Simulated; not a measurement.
```xyz
36
Lattice="4.3817 0.0000 0.0000 0.0000 4.3817 0.0000 0.0000 0.0000 54.7287" Properties=species:S:1:pos:R:3 pbc="T T T"
Cd     0.0000     0.0000     0.1190
S      2.1908     0.0000     1.5094
Cd     2.1908     2.1908     2.8945
S      0.0000     2.1908     4.2763
Cd     0.0000     0.0000     5.6581
S      2.1908     0.0000     7.0432
Cd     2.1908     2.1908     8.4336
Se     0.0000     2.1908     9.9781
Cd     0.0000     0.0000    11.5234
Se     2.1908     0.0000    13.0721
Cd     2.1908     2.1908    14.6211
Se     0.0000     2.1908    16.1702
Cd     0.0000     0.0000    17.7192
Se     2.1908     0.0000    19.2678
Cd     2.1908     2.1908    20.8160
Se     0.0000     2.1908    22.3635
Cd     0.0000     0.0000    23.9106
Se     2.1908     0.0000    25.4572
Cd     2.1908     2.1908    27.0035
Se     0.0000     2.1908    28.5494
Cd     0.0000     0.0000    30.0951
Se     2.1908     0.0000    31.6407
Cd     2.1908     2.1908    33.1863
Se     0.0000     2.1908    34.7320
Cd     0.0000     0.0000    36.2779
Se     2.1908     0.0000    37.8241
Cd     2.1908     2.1908    39.3708
Se     0.0000     2.1908    40.9178
Cd     0.0000     0.0000    42.4654
Se     2.1908     0.0000    44.0135
Cd     2.1908     2.1908    45.5621
Se     0.0000     2.1908    47.1112
Cd     0.0000     0.0000    48.6603
Se     2.1908     0.0000    50.2093
Cd     2.1908     2.1908    51.7580
Se     0.0000     2.1908    53.3033
```

All values below come from PBE (plane waves to 420 eV, PAW). No spin–orbit coupling; PBE gaps are too small against experiment. Its k-point mesh 6×6×1, Fermi–Dirac width 0.01 eV.

Task: This cell holds two materials in layers. Name them, and give its gap.

Result: A (001) superlattice of 3 double layers of CdS and 15 of CdSe (both in the zinc blende type), in-plane lattice that of CdSe; the cell holds Cd18S3Se15 (CdS and CdSe held in this type, which need not be the stable form).
strain of bulk CdS held on this lattice, in plane and along the normal: +4.57 %, then -6.76 %
PBE gap of the superlattice over the mesh and listed points off it: 0.54 eV
